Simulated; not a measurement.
The reference is MoTe₂ in the 2H-MoS2 type structure (space group P6_3/mmc, No. 194; a = 3.4967 Å, c = 13.6973 Å; layered, stacked along the Cartesian z axis). Axes: x lies along a and z along c of the hexagonal cell.

One thing is altered: the cell is compressed by 5.26 % along z with no lateral relaxation; the atoms relax in the strained cell.

Levels (PAW, earlier PAW set): PBE-D3(BJ) (420 eV, without spin-orbit coupling); r2SCAN (500 eV, without spin-orbit coupling).

The geometry is relaxed with PBE-D3(BJ).

- PBE-D3(BJ) gap character = absent
- PBE-D3(BJ) band gap = zero

With r2SCAN at the same geometry, the gap character changes from absent to indirect, K–Γ (close to Γ, not at it) → K–Γ (44 % along); the band gap goes from zero to 0.12 eV.

Single points use the geometry relaxed with PBE-D3(BJ). The mesh was chosen for an insulator and is coarse for the gapless case. Spin-orbit coupling, missing from the scalar runs, can matter with Te. Whether these cells are dynamically stable was not tested. All final runs are without spin polarisation. The program warned that a D3 coordination switch lies within reach, so dispersion energies are less smooth here. The zero or small gap of MoTe2 under uniaxial strain ε_zz = −5.26 % can change with the level of theory.
